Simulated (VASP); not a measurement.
## GaAs: stress against strain

GaAs (zinc blende, F-43m, 22.629 Å³/atom and stress up to 0.19 GPa in the relaxed cell, cube axes along x, y and z) under a strain ε along a cube axis (axis z), the other axes held. PBEsol in VASP (plane waves, PAW), 480 eV, 10×10×10 Γ-centred mesh, Gaussian smearing 0.05 eV; ions are relaxed, or left where forces stay under 0.02 eV/Å, within the symmetry of each cell. Stress is positive for a compressed cell.

Here s stands for strain and y for stress zz.

| strain (%) | stress zz (GPa) |
|---|---|
| -3.00 | ? |
| -1.50 | 1.89 |
| -1.00 | 1.32 |
| -0.50 | 0.75 |
| 0.00 | 0.19 |
| 0.50 | -0.36 |
| 1.00 | -0.90 |
| 1.50 | -1.43 |

Taking a straight line for y over the 7 complete rows: Means: s 0, y 0.209. About the means, the sum of products is -7.7550 and the sum of squares of s is 7.0000; the slope is their ratio. Least squares gives y = 0.209 - 1.1079·s. Residuals (row less fit): 0.019, 0.003, -0.013, -0.019, -0.015, -0.001, 0.023; standard error 0.018 (degrees of freedom: 5). The slope gives the elastic constant C11 = 110.8 ± 0.7 GPa (± standard error of the fit, which holds the terms cut off).

### Question
Predict the withheld y at s = -3.00 from the fit, and compare with the calculation.

### Answer
y = 0.209 - 1.1079 × (-3.0) = 3.533 GPa. The calculation gives 3.63 GPa, 0.097 GPa above the prediction (1.9 % of the range of y in the table). The row lies outside the fitted rows, so this is an extrapolation. From the scatter of the fitted rows alone, a prediction at this place has a standard error of 0.028 GPa, so the miss is 3.5 times that.

A polynomial of degree 2 through the 12 other runs of the series gives 3.64 there, so most of the miss is curvature that the fit leaves out. Rows are the converged runs of the series near zero and its far end, less any whose ions stayed unrelaxed beside relaxed ones; series whose fitted rows scatter by over a few per cent of the range, as at a crossing or softening among them, aren't shown in this form. Most that stay on the fit to the last digits aren't either.
